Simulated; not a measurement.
Consider a 12-atom supercell of CoSi2 (space group Fm-3m, No. 225; a = 5.360 Å; non-magnetic) at its relaxed geometry.

(Cell as relaxed with PBE.)

Levels (PAW): PBE (420 eV, no SOC); PBEsol (420 eV, spin-orbit coupling left out).

Each level relaxes its own structure.

Perturbation: one H atom is added in an open site, starting 2.32 Å from the nearest host atom, atoms relaxed at fixed cell, starting from a slightly rattled geometry.

```csv
quantity,PBE,PBEsol
final site of the added atom,1 Co at 1.47 Å,1 Co at 1.47 Å
largest displacement of a host atom from its site in the perfect cell,0.09 Å,0.09 Å
pressure,3.1 GPa,3.2 GPa
```

The two agree on the final site of the added atom and largest displacement of a host atom from its site in the perfect cell. The pressures don't differ meaningfully: the k-meshes differ (6×6×6 for PBE, 7×7×7 for PBEsol), and the perfect supercells already sit at -0.1 and 0.1 GPa. Neither level is exact; PBEsol is the comparison here, not a measurement.

The cell is small, so the values are those of an ordered compound at a high defect concentration; dilute-limit values will differ. Seeded moments were not kept for H interstitial (started 2.32 Å from the nearest host atom), the base and H interstitial (started 2.30 Å from the nearest host atom). Spin-polarised in the final run: PBE H interstitial (started 2.32 Å from the nearest host atom) and PBEsol H interstitial (started 2.30 Å from the nearest host atom); the other runs are not. An odd electron count without spin: CoSi2.
